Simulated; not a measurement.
## KNbO3: O → Se

The reference is KNbO$_{3}$ in the cubic perovskite structure (space group Pm-3m, No. 221; a = 4.0266 Å).

One thing is altered: Se takes the place of O on all its sites, then cell and atoms are relaxed.

Calculations: unnamed code, PBE, PAW, cutoff 420 eV, no spin-orbit coupling, earlier PAW set. Settings: 9×9×9 k-points, 0.05 eV Fermi–Dirac smearing, for the changed cell.

- Volume per atom: 26.90 Å³ (base 13.06 Å³)
- Lattice parameter a: 5.124 Å (base 4.027 Å)
- Space group: Pm-3m (No. 221) (base Pm-3m (No. 221))
- Shortest interatomic distance: 2.562 Å (base 2.013 Å)
- Band gap: zero (base 1.53 eV)

Cost of the whole job for the changed cell (relaxation, final SCF and bands): roughly 120 core-seconds.

Whether these cells are dynamically stable was not tested. As relaxed here, KNbSe3 is a hypothetical phase, not in the database extracts checked. All final runs are without spin polarisation. Many cubic perovskites are stable only at high temperature; tilts and polar distortions were not tested. KNbSe3 has a high density of states at the Fermi level and may be magnetic at this level. This is not the structure that KNbO3 has at room temperature and ambient pressure.
